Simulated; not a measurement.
# Pressure series in BaHCl

Base system: BaHCl (space group P4/nmm, No. 129).

```cif
data_H2Ba2Cl2
_chemical_formula_sum 'Ba2 H2 Cl2'
_space_group_name_H-M_alt 'P4/nmm :1'
_space_group_IT_number 129
_space_group_name_Hall 'P 4ab 2ab -1ab'
_cell_length_a 4.40020
_cell_length_b 4.40020
_cell_length_c 7.23717
_cell_angle_alpha 90.000
_cell_angle_beta 90.000
_cell_angle_gamma 90.000
loop_
_space_group_symop_operation_xyz
  'x, y, z'
  '-y+1/2, x+1/2, z'
  '-x, -y, z'
  'y+1/2, -x+1/2, z'
  'x+1/2, -y+1/2, -z'
  '-y, -x, -z'
  '-x+1/2, y+1/2, -z'
  'y, x, -z'
  '-x+1/2, -y+1/2, -z'
  'y, -x, -z'
  'x+1/2, y+1/2, -z'
  '-y, x, -z'
  '-x, y, z'
  'y+1/2, x+1/2, z'
  'x, -y, z'
  '-y+1/2, -x+1/2, z'
loop_
_atom_site_label
_atom_site_type_symbol
_atom_site_symmetry_multiplicity
_atom_site_Wyckoff_symbol
_atom_site_fract_x
_atom_site_fract_y
_atom_site_fract_z
_atom_site_occupancy
Ba1 Ba 2 c 0.50000 0.00000 0.20753 1
H1 H 2 a 0.00000 0.00000 0.00000 1
Cl1 Cl 2 c 0.00000 0.50000 0.34623 1
```

Cell and atoms are relaxed at each pressure.

Computed with r2SCAN (PAW; 500 eV plane waves; no SOC).

Computed cases, in order: pressure −2 GPa; pressure −1 GPa; 0 GPa (base); pressure 3 GPa; pressure 7 GPa; pressure 15 GPa; pressure 30 GPa; pressure 50 GPa; pressure 75 GPa; pressure 100 GPa.

### Question
Between which two neighbouring cases does the band gap open or close?

### Answer
Between pressure 75 GPa (0.48 eV) and pressure 100 GPa (zero). The whole series: pressure −2 GPa: 3.98 eV; pressure −1 GPa: 3.88 eV; 0 GPa (base): 3.79 eV; pressure 3 GPa: 3.53 eV; pressure 7 GPa: 3.21 eV; pressure 15 GPa: 2.72 eV; pressure 30 GPa: 2.00 eV; pressure 50 GPa: 1.25 eV; pressure 75 GPa: 0.48 eV; pressure 100 GPa: zero.

The mesh was chosen for an insulator and is coarse for the gapless case. Load acts through the strain it causes; cell and atoms are relaxed under it. Stability against distortions was not tested. No other phases were tried under pressure. The final runs are not spin-polarised. A zero or small gap of BaHCl under pressure 100 GPa can be the functional's error rather than a property of the material.
